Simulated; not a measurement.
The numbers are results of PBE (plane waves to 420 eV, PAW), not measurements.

Electrostatic potential energy of an electron, averaged over planes parallel to the surface, in eV from the Fermi level, for the (001) surface of C49 TiSi2 in its 1x1 cell (cut with top plane 2 Si + Ti, bottom plane 2 Si + Ti), outermost plane spacing 1.79 Å in the ideal cut:

```json
[
 {"z (Å)": "3.66", "V (eV)": "4.42"},
 {"z (Å)": "3.94", "V (eV)": "4.42"},
 {"z (Å)": "4.22", "V (eV)": "4.42"},
 {"z (Å)": "4.50", "V (eV)": "4.41"},
 {"z (Å)": "4.78", "V (eV)": "4.41"},
 {"z (Å)": "5.06", "V (eV)": "4.40"},
 {"z (Å)": "5.34", "V (eV)": "4.38"},
 {"z (Å)": "5.62", "V (eV)": "4.34"},
 {"z (Å)": "5.91", "V (eV)": "4.25"},
 {"z (Å)": "6.19", "V (eV)": "4.07"},
 {"z (Å)": "6.47", "V (eV)": "3.70"},
 {"z (Å)": "6.75", "V (eV)": "2.96"},
 {"z (Å)": "7.03", "V (eV)": "1.48"},
 {"z (Å)": "7.31", "V (eV)": "-1.45"},
 {"z (Å)": "7.59", "V (eV)": "-6.54"},
 {"z (Å)": "7.88", "V (eV)": "-10.89"},
 {"z (Å)": "8.16", "V (eV)": "-12.15"},
 {"z (Å)": "8.44", "V (eV)": "-10.05"},
 {"z (Å)": "8.72", "V (eV)": "-6.24"},
 {"z (Å)": "9.00", "V (eV)": "-4.17"},
 {"z (Å)": "9.28", "V (eV)": "-6.37"},
 {"z (Å)": "9.56", "V (eV)": "-10.48"},
 {"z (Å)": "9.84", "V (eV)": "-12.67"},
 {"z (Å)": "10.12", "V (eV)": "-11.48"},
 {"z (Å)": "10.41", "V (eV)": "-7.64"},
 {"z (Å)": "10.69", "V (eV)": "-4.10"},
 {"z (Å)": "10.97", "V (eV)": "-4.63"},
 {"z (Å)": "11.25", "V (eV)": "-8.72"},
 {"z (Å)": "11.53", "V (eV)": "-12.19"},
 {"z (Å)": "11.81", "V (eV)": "-12.60"},
 {"z (Å)": "12.09", "V (eV)": "-9.74"},
 {"z (Å)": "12.38", "V (eV)": "-5.56"},
 {"z (Å)": "12.66", "V (eV)": "-4.08"},
 {"z (Å)": "12.94", "V (eV)": "-7.12"},
 {"z (Å)": "13.22", "V (eV)": "-11.18"},
 {"z (Å)": "13.50", "V (eV)": "-12.91"},
 {"z (Å)": "13.78", "V (eV)": "-11.18"},
 {"z (Å)": "14.06", "V (eV)": "-7.12"},
 {"z (Å)": "14.34", "V (eV)": "-4.08"},
 {"z (Å)": "14.62", "V (eV)": "-5.56"},
 {"z (Å)": "14.91", "V (eV)": "-9.74"},
 {"z (Å)": "15.19", "V (eV)": "-12.60"},
 {"z (Å)": "15.47", "V (eV)": "-12.19"},
 {"z (Å)": "15.75", "V (eV)": "-8.72"},
 {"z (Å)": "16.03", "V (eV)": "-4.63"},
 {"z (Å)": "16.31", "V (eV)": "-4.10"},
 {"z (Å)": "16.59", "V (eV)": "-7.64"},
 {"z (Å)": "16.88", "V (eV)": "-11.48"},
 {"z (Å)": "17.16", "V (eV)": "-12.67"},
 {"z (Å)": "17.44", "V (eV)": "-10.48"},
 {"z (Å)": "17.72", "V (eV)": "-6.37"},
 {"z (Å)": "18.00", "V (eV)": "-4.17"},
 {"z (Å)": "18.28", "V (eV)": "-6.24"},
 {"z (Å)": "18.56", "V (eV)": "-10.05"},
 {"z (Å)": "18.84", "V (eV)": "-12.15"},
 {"z (Å)": "19.12", "V (eV)": "-10.89"},
 {"z (Å)": "19.41", "V (eV)": "-6.54"},
 {"z (Å)": "19.69", "V (eV)": "-1.45"},
 {"z (Å)": "19.97", "V (eV)": "1.48"},
 {"z (Å)": "20.25", "V (eV)": "2.96"},
 {"z (Å)": "20.53", "V (eV)": "3.70"},
 {"z (Å)": "20.81", "V (eV)": "4.07"},
 {"z (Å)": "21.09", "V (eV)": "4.25"},
 {"z (Å)": "21.38", "V (eV)": "4.34"},
 {"z (Å)": "21.66", "V (eV)": "4.38"},
 {"z (Å)": "21.94", "V (eV)": "4.40"},
 {"z (Å)": "22.22", "V (eV)": "4.41"},
 {"z (Å)": "22.50", "V (eV)": "4.41"},
 {"z (Å)": "22.78", "V (eV)": "4.42"},
 {"z (Å)": "23.06", "V (eV)": "4.42"},
 {"z (Å)": "23.34", "V (eV)": "4.42"}
]
```

Model: 21-atom slab, Si14Ti7, 10.7 Å thick at the start, 11x6x1 mesh, Fermi-Dirac 0.1 eV, dipole correction, all atoms relaxed; held to the part of the start's symmetry that mesh and held atoms allow; no spin, no spin-orbit, no U. Near the atoms the potential is the smoothed one of the PAW calculation, so the depths of the wells inside the slab depend on the PAW potentials used; the vacuum level over the Fermi level doesn't hang on this smoothing.

The vacuum level lies 4.42 eV above the Fermi level over the top face and 4.42 eV above it under the bottom face.
